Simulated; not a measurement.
Base system: BN (space group P6_3/mmc, No. 194; a = 2.500 Å, c = 6.412 Å; layered, stacked along the Cartesian z axis). Axes: x lies along a and z along c of the hexagonal cell.

The values are results of DFT with PBEsol-D3(BJ), PAW potentials and a 420 eV plane-wave cutoff, spin-orbit coupling left out, not measurements.

Now apply this change: the cell is stretched by 3.00 % along z with no lateral relaxation, atoms relaxed at fixed cell.

Question: Predict the stress tensor and what it implies for the stiffness.

Answer: Stress of the strained cell less that of the base (GPa, compression positive):
```
  -0.02    0.00    0.00
   0.00   -0.02    0.00
   0.00    0.00   -0.82
```

Then −Δσ_ii/ε with ε = 0.0300 gives secant stiffness values (nonlinear terms included at this strain): C33 ≈ 27 GPa.

No phonon test of stability was made.
